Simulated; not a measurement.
H2 on the 1x1 (101) surface of anatase TiO2 (cut with top plane O), one in a 2x1 cell, energies for each (39.6 Å²). Energies are against H2(g), without zero-point or thermal terms; each row is named by its start (#2, #3: further inequivalent places of a kind).

Level of theory: PBE with D3(BJ) dispersion (plane waves to 420 eV, PAW).

Set-up: 38 atoms, 9.4 Å thick at the start under the adsorbate (thin: gaps and levels are the slab's own); mesh 3x4x1; 0.01 eV smearing; dipole correction on; 14 atoms held, the rest relaxed; each run with such symmetry as its start has; no spin, no spin-orbit, no U.

A negative adsorption energy means that the adsorbate is more stable on the surface than in its reference. Heights count from the host atoms within 0.3 Å of the top one.

```tsv
starting site	E_ads (eV)	height (Å)	nearest host atom (Å)	bonded to	change of the vacuum step (eV)	lateral drift (Å)
top O	___	3.06	O 3.08	none within bonding distance	___	0.1
top O #2	-0.08	2.51	O 3.28	none within bonding distance	-0.03	0.3
over Ti at depth 0.9 Å	-0.14	1.47	Ti 2.60	none within bonding distance	-0.27	1.0
over Ti at depth 1.4 Å	-0.15	1.39	Ti 2.68	none within bonding distance	-0.26	2.5
hollow O-O-O over O at depth 4.4 Å	-0.07	___	O 2.83	none within bonding distance	0.05	0.4
```

Task: What belongs in the gaps?

Result: 
- top O, E_ads (eV): -0.04
- top O, change of the vacuum step (eV): 0.01
- hollow O-O-O over O at depth 4.4 Å, height (Å): 2.37
